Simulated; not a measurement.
# What tensor shear ε_xz = +0.80 % does to Al2CdS4

Take Al2CdS4 (space group I-4, No. 82; a = 5.521 Å, c = 10.154 Å) as the base. Axes: x, y, z lie along a, b, c of the conventional cell.

One thing is altered: tensor shear ε_xz = +0.80 % (engineering shear γ = 0.0160), atoms relaxed at fixed cell.

The values are results of PBEsol (PAW; 420 eV plane waves; no spin-orbit coupling), not measurements. k-mesh 9×9×9 (Γ-centred); smearing 0.05 eV (Fermi–Dirac).

| quantity | base | changed | shift |
|---|---|---|---|
| volume per atom | 22.11 Å³ | 22.11 Å³ | 0.00 Å³ |
| space group | I-4 (No. 82) | P1 (No. 1) | – |
| shortest interatomic distance | 2.261 Å | 2.258 Å | -0.003 Å |
| energy relative to the base (free energy F) | 0 meV/atom | +0.6 meV/atom | +0.6 meV/atom |
| pressure (mean of the normal stresses, compression positive) | 0.0 kbar | 0.0 kbar | 0.0 kbar |
| band gap | 2.82 eV | 2.80 eV | -0.02 eV |
| gap character | – | indirect, k = (0.111, 1/3, -0.111) in the run's primitive reciprocal basis → Γ | – |
| smallest direct gap | 2.87 eV | 2.83 eV | -0.046 eV |
| electron mass | 0.36 mₑ along c, 0.23 mₑ across (at Γ) | 0.36 mₑ along z, 0.23 mₑ across (at Γ) | – |
| valley order (the lowest conduction-band minima on the path, energy above the VBM, named in the base's zone) | Γ 2.82 eV; X (0, 0, 1/2) 3.51 eV; M (1/2, 1/2, 1/2) 3.59 eV | Γ 2.80 eV; X (0, 0, 1/2) 3.49 eV; X (1/2, 1/2, 0) 3.49 eV; M (1/2, 1/2, 1/2) 3.55 eV | – |
| largest internal atomic displacement | – | 0.021 Å | – |
| stress (xx, yy, zz, yz, xz, xy; compression positive) | – | (0.01, 0.00, 0.00, 0.00, -0.53, 0.00) GPa | – |

Final structure:

```
CELL_PARAMETERS angstrom
     -2.72002     2.76063     5.05480
      2.80125    -2.76063     5.09897
      2.72002     2.76063    -5.05480
ATOMIC_POSITIONS crystal
  Al 0.49919 0.49874 0.99791
  Al 0.24945 0.75004 0.49951
  Cd 0.99703 0.00233 0.99939
  S  0.40315 0.86172 0.99557
  S  0.86967 0.40864 0.00351
  S  0.13735 0.13185 0.54228
  S  0.59416 0.59669 0.46183
```

The cells carry an imposed strain or load. Masses are band curvatures over ±0.01 Å⁻¹ around the edge. Whether these cells are dynamically stable was not tested. Labels are those of the standard path for the cell's own space group.
